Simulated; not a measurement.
# SnS (model structure, from the WC type, P-6m2, No. 187): properties by level of theory

| level (code) | lattice constant a (Å) | lattice parameter c (Å) | formation enthalpy (eV/atom) |
|---|---|---|---|
| PBE | (withheld) | 3.764 | (withheld) |
| PBEsol | (withheld) | (withheld) | -0.318 |
| PBE-D3(BJ) | 3.809 | 3.764 | (withheld) |

In the PBE-D3(BJ) structure an interatomic distance lies near a switch of the dispersion term, which can move the relaxed cell. Formation enthalpies are static-lattice 0 K values relative to β-Sn and α-S.

Q: Some entries are withheld; supply them.

A: 
- PBE, lattice constant a (Å): 3.913
- PBE, formation enthalpy (eV/atom): -0.301
- PBEsol, lattice constant a (Å): 3.783
- PBEsol, lattice parameter c (Å): 3.752
- PBE-D3(BJ), formation enthalpy (eV/atom): -0.348

The program's density-functional and Hartree–Fock values are scalar-relativistic unless marked +SOC, with PAW data made under PBE.

A model structure was made by putting elements into a prototype or built by hand; it is no filed structure, need not be a known phase, and can be a saddle point held by its symmetry.
